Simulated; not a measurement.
H on the 1x1 (0001) surface of hexagonal La2O3 (cut with top plane O), one in a 2x2 cell, started at the site 'top O'

Host crystal: hexagonal La2O3, with a band gap (PBE, scalar-relativistic without spin-orbit coupling).

The numbers are results of r2SCAN, at the PBE geometry and the start's symmetry (plane waves to 500 eV, PAW), not measurements.

Set-up: 41 atoms, 10.5 Å thick at the start under the adsorbate (thin: gaps and levels are the slab's own); mesh 3x3x1; 0.01 eV smearing; dipole correction on; single point; on the structure that PBE left under its start's symmetry; spin-polarised, ending with about 0.8 μB a cell; orders that need a larger cell were not tried, no spin-orbit, no U, no dispersion correction. The program's check for a lower electronic state was not made. At the end it is bonded to O. In PBE it is, or lies within 0.03 eV of, the lowest of the starts that converged; the order may differ at this level.

```json
{
  "adsorption energy against ½ H2(g) at the same level": "1.69 eV",
  "gap_of_the_slab_on_its_k_mesh": "no true gap: the electron given up by H partly fills the conduction bands, and the 0.13 eV between filled and empty levels is a spacing on this coarse mesh",
  "highest_filled_level_below_the_top_vacuum_level": "1.54 eV",
  "height of the binding atom over the mean of the host atoms within 0.3 Å of the top one": "0.972 Å",
  "magnetic_moment_of_the_cell": "0.78 μB (set by how the partly filled bands fall on this mesh; not checked on a denser one)",
  "nearest_host_atoms_of_the_binding_atom": "O at 0.97 Å, La at 3.19 Å, La at 3.19 Å",
  "cost": "roughly 24 core-minutes"
}
```

A negative adsorption energy means that the adsorbate is more stable on the surface than in its reference.
